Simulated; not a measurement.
We look at the energy change on adding 4 H to slab B from H2 (gas). Reaction: cell B + 2 H2 (gas) → cell A. The sign is products less reactants.

Cell A: a slab of Si (diamond, Fd-3m) cut along (100), 28 atoms, rectangular cell of 3.87 × 7.74 Å (29.9 Å²), symmetry P2/m within 0.02 Å, 17.6 Å thick under 16 Å of vacuum, in-plane vectors held at the crystal's; planes from bottom to top: H2 | Si2 × 12 | H2; added, foreign or displaced atoms, above the top plane and below the bottom plane: two times Si2H2 bound through Si to 2 Si at 2.37 Å; against B it holds 4 H more, on a cell with two atoms a plane; spin state with PBE: run without spin, k-point mesh 8×4×1.
```xyz
28
Lattice="3.8677 0.0000 0.0000 0.0000 7.7353 0.0000 0.0000 0.0000 33.4066" Properties=species:S:1:pos:R:3 pbc="T T T"
Si     0.0000     0.7252    24.0652
Si     0.0000     3.1353    24.0809
Si     1.9338     0.1168    22.8428
Si     1.9338     3.7552    22.8671
Si     1.9338     1.9483    21.3475
Si     1.9338     5.7939    21.6217
Si     3.8677     1.9477    20.0184
Si     3.8677     5.7904    20.2182
Si     3.8677     3.9177    18.7290
Si     3.8677     7.6881    18.7782
Si     1.9338     3.9026    17.3528
Si     1.9338     7.6999    17.4203
Si     1.9338     5.8369    15.9863
Si     1.9338     1.8989    16.0538
Si     3.8677     5.8487    14.6284
Si     3.8677     1.8838    14.6776
Si     3.8677     7.7464    13.1884
Si     3.8677     3.8538    13.3882
Si     1.9338     7.7429    11.7849
Si     1.9338     3.8532    12.0591
Si     1.9338     2.0463    10.5395
Si     1.9338     5.6847    10.5638
Si     3.8677     2.6662     9.3257
Si     3.8677     5.0763     9.3414
H      0.0000     0.1911    25.4695
H      0.0000     3.6519    25.4918
H      3.8677     2.1496     7.9148
H      3.8677     5.6104     7.9371
```

Cell B: a slab of Si (diamond, Fd-3m) cut along (100), 24 atoms, rectangular cell of 3.87 × 7.74 Å (29.9 Å²), symmetry Pm within 0.02 Å, 15.2 Å thick under 16 Å of vacuum, in-plane vectors held at the crystal's; planes from bottom to top: Si × 2 | Si2 × 10 | Si × 2; added, foreign or displaced atoms, within the planes: two times Si bound to 3 Si at 2.30–2.34 Å; spin state with PBE: run without spin, k-point mesh 8×4×1.
```xyz
24
Lattice="3.8677 0.0000 0.0000 0.0000 7.7353 0.0000 0.0000 0.0000 31.3115" Properties=species:S:1:pos:R:3 pbc="T T T"
Si     0.0000     0.5328    23.2531
Si     0.0000     2.7254    22.5463
Si     1.9338     0.1764    21.8679
Si     1.9338     3.8248    21.8259
Si     1.9338     1.9398    20.2932
Si     1.9338     5.8788    20.5883
Si     3.8677     2.0154    18.9590
Si     3.8677     5.8451    19.1826
Si     3.8677     3.9864    17.6759
Si     3.8677     7.7447    17.7358
Si     1.9338     3.9659    16.3003
Si     1.9338     7.7562    16.3783
Si     1.9338     5.9018    14.9347
Si     1.9338     1.9545    15.0110
Si     3.8677     5.9209    13.5786
Si     3.8677     1.9432    13.6340
Si     3.8677     7.8103    12.1286
Si     3.8677     3.9199    12.3537
Si     1.9338     7.8373    10.7215
Si     1.9338     3.8469    11.0190
Si     1.9338     2.1137     9.4160
Si     1.9338     5.7604     9.5169
Si     3.8677     2.4891     8.0376
Si     3.8677     4.6698     8.7804
```

Reference: an isolated H2 molecule (singlet) in a box of 11 × 11 × 13 Å.

Computed with an electronic-structure code (plane waves, PAW), its PAW set soft_1, cutoff 420 eV, 500 eV for r2SCAN. The structures are at rest with PBE, within the held lattices; other levels are single points on them. HSE06 runs on coarser k-point meshes, mended by the PBE difference between the two meshes. Neutral cells; Fermi-Dirac smearing of at most 0.05 eV in the solids, energies taken to zero width. The lattices are those relaxed with PBE, so at other levels the solids can be strained, which adds to the spread. Larger cells are relaxed from a start prepared with the learned potential CHGNet till forces fall under 0.03 eV/Å, which some starts already meet. A dispersion term (D3(BJ), or D4 for r2SCAN) was computed beside these levels and is taken off wherever the name lacks it. Space groups of crystals are read within 0.01 Å. No zero-point or thermal terms. No structure search was made; lower ones may exist. No correction for cell size. Cell A has symmetry P2/m within 0.02 Å and got no random move, so less symmetric positions, which may lie lower, weren't tried. Cell B has symmetry Pm within 0.02 Å and got no random move, so less symmetric positions, which may lie lower, weren't tried.

### Question
Estimate the value that HSE06 returns for this input.

### Answer
-4.53 eV, for cell B + 2 H2 (gas) → cell A.

### Question
What do the other levels give, and how wide is the spread?

### Answer
| Method | value (eV) | less HSE06 |
|---|---|---|
| PBE | -3.90 | 0.63 |
| r2SCAN | -4.44 | 0.09 |

The levels shown span 0.63 eV, from HSE06 (-4.53) to PBE (-3.90).

The program is an electronic-structure code.
